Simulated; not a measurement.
The reference is HgO (space group P3_121, No. 152; a = 3.811 Å, c = 9.014 Å; a cell from a computed database, its experimental status unchecked; made of chains).

(Cell as relaxed with PBE.)

Levels (PAW, earlier PAW set): PBE (420 eV, without spin-orbit coupling); PBEsol (420 eV, no SOC).

Each level relaxes its own structure.

```json
[
 {"base": "volume per atom", "PBE": "18.89 Å³", "PBEsol": "16.49 Å³"},
 {"base": "lattice parameter a", "PBE": "3.811 Å", "PBEsol": "3.615 Å"},
 {"base": "band gap", "PBE": "1.62 eV", "PBEsol": "1.44 eV"}
]
```

It is then changed as follows: cell and atoms relaxed at a pressure of 7.5 GPa.

| quantity | PBE | PBEsol |
|---|---|---|
| volume per atom | 15.37 Å³ | [?] |
| c/a ratio | 2.454 | [?] |

### Question
Predict the PBEsol column.

### Answer

- volume per atom, PBEsol: 14.43 Å³
- c/a ratio, PBEsol: 2.471

PBE's volume per atom lies 0.94 Å³ above PBEsol's (6.5 %); PBE's c/a ratio lies 0.017 below PBEsol's. Neither level is exact; PBEsol is the comparison here, not a measurement.

With Hg present, leaving out spin-orbit coupling can change the band edges. Load acts through the strain it causes; cell and atoms are relaxed under it. No phonon test of stability was made. Competing high-pressure phases were not computed. No dispersion term is included, though the crystal is made of layers, chains or molecules, so its spacings can come out too wide.
